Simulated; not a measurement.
Consider the formation energy of the neutral V_Ni in NiO (distorted rock salt, R-3m). Reaction: 7 NiO (distorted rock salt) + 1/2 O2 (gas) → cell A.

Cell A: a supercell of 16 sites of NiO (distorted rock salt, R-3m) with one empty Ni site amid 6 O; spin state with PBE: moments up on 3 and down on 3 atoms, net moment 0.0 μB a cell, k-point mesh 6×6×6.
```
CELL_PARAMETERS angstrom
      5.91715    -0.01496    -0.01058
      2.94562     5.13188    -0.01058
      2.94562     1.70065     4.84191
ATOMIC_POSITIONS crystal
  O  0.72653 0.27320 0.27320
  Ni 0.00000 0.00000 0.50000
  O  0.72680 0.27347 0.72680
  Ni 0.00000 0.50000 0.00000
  O  0.72680 0.72680 0.27347
  Ni 0.00000 0.50000 0.50000
  O  0.75003 0.75003 0.75003
  Ni 0.50000 0.00000 0.00000
  O  0.24997 0.24997 0.24997
  Ni 0.50000 0.00000 0.50000
  O  0.27320 0.27320 0.72653
  Ni 0.50000 0.50000 0.00000
  O  0.27320 0.72653 0.27320
  Ni 0.50000 0.50000 0.50000
  O  0.27347 0.72680 0.72680
```
Directions of the spins with PBE, in the order of the atoms (0 for none): 0 - 0 - 0 + 0 - 0 + 0 + 0 0 0.

Reference: NiO (distorted rock salt, R-3m), 16 atoms in the cell, the relaxed perfect crystal repeated, atoms not moved again; spin state with PBE: moments up on 4 and down on 4 atoms, net moment 0.0 μB a cell, k-point mesh 6×6×6 on the run's own vectors.

Reference: an isolated O2 molecule (triplet) in a box of 11 × 11 × 13 Å.

Computed with an electronic-structure code (plane waves, PAW), its PAW set soft_1, cutoff 420 eV. The structures are at rest with PBE, within the held lattices; other levels are single points on them. HSE06 runs on coarser k-point meshes, mended by the PBE difference between the two meshes. Neutral cells; Fermi-Dirac smearing of at most 0.05 eV in the solids, energies taken to zero width. The lattices are those relaxed with PBE, so at other levels the solids can be strained, which adds to the spread. A dispersion term (D3(BJ), or D4 for r2SCAN) was computed beside these levels and is taken off wherever the name lacks it. Space groups of crystals are read within 0.01 Å. Nuclei at rest; no vibrational terms. No structure search was made; lower ones may exist. No Hubbard U is applied. No search over spin orders was made beyond those shown. No correction for cell size. The cell is small for its defects, so this is an ordered compound on the host's lattice rather than an isolated defect. The value holds for the reservoirs listed; other chemical potentials shift it. Cell A has symmetry R-3m within 0.02 Å and got no random move, so less symmetric positions, which may lie lower, weren't tried.

**Question.** What is the computed value (PBE)?

**Answer.** -1.55 eV, for 7 NiO (distorted rock salt) + 1/2 O2 (gas) → cell A.

**Question.** List the value at the remaining levels and say how far they part.

**Answer.** 
```
Level  value (eV)  less PBE
-----  ----------  --------
HSE06        0.37      1.92
```

The levels shown span 1.92 eV, from PBE (-1.55) to HSE06 (0.37). They disagree on the sign.

The program is a code for electronic structure.
